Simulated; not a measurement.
A periodic model of amorphous Si$_{28}$C$_{16}$N$_{24}$H$_{8}$:

```
C4H2N6Si7
1.0
    9.82927     0.00000     0.00000
    0.00000     9.82927     0.00000
    0.00000     0.00000     9.82927
Si C N H
28 16 24 8
Direct
  0.70462   0.79079   0.89783
  0.76707   0.29671   0.51753
  0.01586   0.45651   0.50425
  0.24635   0.23711   0.23185
  0.52056   0.90239   0.39981
  0.87809   0.75084   0.09485
  0.43856   0.37010   0.61577
  0.48032   0.36119   0.18166
  0.44774   0.56330   0.89186
  0.43797   0.08296   0.75886
  0.77868   0.75670   0.39353
  0.09578   0.18592   0.40656
  0.69428   0.06355   0.28418
  0.53328   0.62628   0.52423
  0.06459   0.53581   0.81473
  0.28389   0.53435   0.36844
  0.06447   0.85506   0.32382
  0.67525   0.10224   0.84097
  0.68588   0.34563   0.02542
  0.26754   0.88680   0.17836
  0.17932   0.26916   0.69648
  0.81259   0.61468   0.66648
  0.74972   0.51690   0.30578
  0.94903   0.06392   0.16138
  0.28321   0.95413   0.89999
  0.80755   0.28437   0.76013
  0.44061   0.83688   0.70775
  0.87482   0.86640   0.70332
  0.31352   0.77998   0.01772
  0.12494   0.00627   0.79732
  0.22350   0.44137   0.77286
  0.94264   0.65440   0.92627
  0.05363   0.91573   0.72066
  0.45090   0.91548   0.22913
  0.10486   0.15008   0.82946
  0.13370   0.12928   0.08532
  0.56722   0.67962   0.79678
  0.93146   0.14377   0.33828
  0.10916   0.20569   0.95829
  0.69798   0.15563   0.01815
  0.81395   0.40389   0.90357
  0.93091   0.49260   0.94237
  0.50272   0.06320   0.27572
  0.42934   0.17439   0.19861
  0.32230   0.40747   0.24602
  0.85064   0.71054   0.81827
  0.62736   0.60011   0.67944
  0.84294   0.65882   0.24329
  0.11949   0.54300   0.40492
  0.40568   0.50533   0.50411
  0.35044   0.65871   0.00130
  0.50383   0.40385   0.99467
  0.47754   0.79711   0.53620
  0.58796   0.29480   0.54128
  0.69709   0.90614   0.36406
  0.96498   0.52260   0.66461
  0.08380   0.29095   0.54900
  0.80246   0.16329   0.39483
  0.65682   0.41127   0.19642
  0.83650   0.76004   0.56346
  0.64882   0.62843   0.39676
  0.34907   0.21664   0.65783
  0.96480   0.88757   0.16449
  0.84535   0.43519   0.43648
  0.36328   0.46539   0.77060
  0.74455   0.94168   0.79954
  0.21271   0.01094   0.05957
  0.77181   0.08959   0.12308
  0.42727   0.13371   0.09330
  0.96956   0.47217   0.04538
  0.09834   0.31550   0.96733
  0.11039   0.82255   0.69401
  0.55659   0.19592   0.52406
  0.51538   0.86876   0.14983
  0.45438   0.33125   0.93739
  0.33856   0.66424   0.31037
```

Methods: PBE, scalar-relativistic without spin-orbit coupling; r2SCAN, scalar-relativistic without spin-orbit coupling; HSE06, scalar-relativistic without spin-orbit coupling. Neutral PBE cell, which sets geometry, pressure and energy: sampling: a 2×2×2 Γ-centred mesh; Fermi-Dirac width 0.01 eV; collinear spin, started from moments on atoms. In the spin-polarised cell the level spacing at the Fermi energy can part levels of unlike spin. Exact exchange is cut at the faces of this 10 Å cell, which leaves hybrid gaps a finite-size error.

The cell was made by melting and quenching with the CHGNet potential and then relaxed with DFT. N atoms were pushed apart during the dynamics, to hinder bonds among them. The hot cell was widened where its pressure passed 15 GPa and was brought back towards the set density. It is the lowest in DFT energy of 2 quenches. It is a model cell: composition and starting density were chosen by hand, and all elements were melted together. No dispersion term was used. The quench was far faster than any real one, so the model tends to hold more defects than a real film. One small periodic cell is one sample of the glass; other quenches scatter about these values. The volume was held where the preparation left it.

Task: Give the pressure, the energy against reference phases and the spacing of the highest filled and lowest empty levels.

Result: 
Pressure on a 2×2×2 Γ-centred mesh: -3.31 GPa
Largest force and stress component on that mesh (the relaxation ran on the zone centre alone): 0.25 eV/Å and 4.1 GPa
Energy relative to beta Si3N4 + 6H silicon carbide + CH4 gas + graphite (lowest mix at this level among the phases computed, not always the ambient ones): 0.655 eV/atom
Level spacing at the Fermi energy on a 2×2×2 Γ-centred mesh (PBE): 0.14 eV
Level spacing at the Fermi energy at the zone centre (PBE): 0.33 eV
Level spacing at the Fermi energy at the zone centre (r2SCAN): 0.45 eV
Level spacing at the Fermi energy at the zone centre (HSE06): 0.70 eV
Distance between the nearest levels spread over more than a fifth of the atoms or a third of the atoms of their main element (six at least) (PBE, zone centre): 0.33 eV
Net moment: 0.00 μB (unpaired spins of both signs, a broken-symmetry state)

Task: At PBE and the zone centre, how localised are the states just below and above the Fermi level (participation number: the atoms over which a state spreads)?

Result: The highest filled state is spread over 16.8 atoms' worth, largest on Si27, with weights by element (charge in smoothed Voronoi cells) Si 0.52, C 0.25, N 0.18. The lowest empty state is spread over 17.5 atoms' worth, largest on Si27, with weights by element (charge in smoothed Voronoi cells) Si 0.55, C 0.25, N 0.16.

So small a spacing is near the bands' dispersion over the mesh, so it is a value of this cell and mesh.

Bonds are counted up to Si-Si 2.60 Å, Si-C 2.19 Å, Si-N 2.12 Å, Si-H 1.70 Å, C-C 1.78 Å, C-N 1.70 Å, C-H 1.32 Å, N-N 1.70 Å, N-H 1.26 Å, H-H 0.90 Å. Two cations that share two anions don't count as bonded, nor two that share one unless they lie closer than Si-Si 2.38 Å, Si-C 2.00 Å, C-C 1.63 Å.

A PBE run started with 1 μB on atoms that lack a bond or may hold spare charge kept moments and lay lower, so the cell was relaxed again with them.
